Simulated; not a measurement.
The (010) surface of alpha gallium in its 1x1 cell, outermost plane spacing 1.45 Å in the ideal cut

Level of theory: PBE (plane waves to 420 eV, PAW).

Set-up: 16 atoms, 13.1 Å thick at the start; mesh 8x8x1; 0.1 eV smearing; dipole correction on; all atoms relaxed; held to the start's symmetry, so lower structures may exist; no spin, no spin-orbit, no U.

- surface energy (mean of both faces) = 0.84 J/m²
- surface energy before relaxation = 0.88 J/m²
- work function of the top face = 4.46 eV
- energy released by relaxation = 0.098 eV
- cost = about 9 core-minutes (a rough figure)
